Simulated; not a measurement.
```
CELL_PARAMETERS angstrom
      3.66429     0.00000     0.00000
     -1.83214     3.17337     0.00000
      0.00000     0.00000    27.02000
ATOMIC_POSITIONS crystal
  S  0.66667 0.33333 0.32272
  Sn 0.00000 0.00000 0.37764
  S  0.33333 0.66667 0.43251
  S  0.33333 0.66667 0.56749
  Sn 0.00000 0.00000 0.62236
  S  0.66667 0.33333 0.67728
```

Values marked by level come from PBE+D3(BJ) (plane waves to 420 eV, PAW); PBE (plane waves to 420 eV, PAW); r2SCAN (plane waves to 500 eV, PAW); PBE+D3(BJ) with spin-orbit coupling (plane waves to 420 eV, PAW); HSE06 (plane waves to 420 eV, PAW). Geometries and values that name no level are of the first. Values not marked SOC have no spin–orbit coupling. Its k-point mesh 9×9×1, Fermi–Dirac width 0.01 eV. HSE06 ran on meshes of its own (9×9×1); its edges and gaps are taken over the mesh and over extra points off it, mostly where PBE has its edges. A dipole correction is on.

Question: Name the layers and their stacking, and give its binding and gap.

Answer: 2 layers of SnS2, started at antiparallel, no shift (SnS2 octahedral (1T); facing S atop S, which symmetry holds and which is mostly a maximum against sliding).
step of the vacuum level across the stack (top less bottom): 0.00 eV
interaction energy of the frozen layers: -11.6 meV/Å²
interaction energy without the D3 term at this geometry: +2.1 meV/Å²
interaction energy at r2SCAN, without a dispersion term, at this geometry: +0.4 meV/Å²
r2SCAN gap over the mesh and listed points off it: 1.78 eV
spacing and interaction energy when relaxed at plain PBE (a flat surface, so the spacing is loose): 4.6 Å and -0.4 meV/Å²
PBE gap over the mesh and listed points off it: 1.47 eV, indirect (lowest direct gap 1.72 eV)
valence and conduction edges under the vacuum level of the lower face: 6.76 and 5.30 eV
HSE06 gap at the same geometry: 2.28 eV
PBE+SOC gap at the same geometry: 1.47 eV
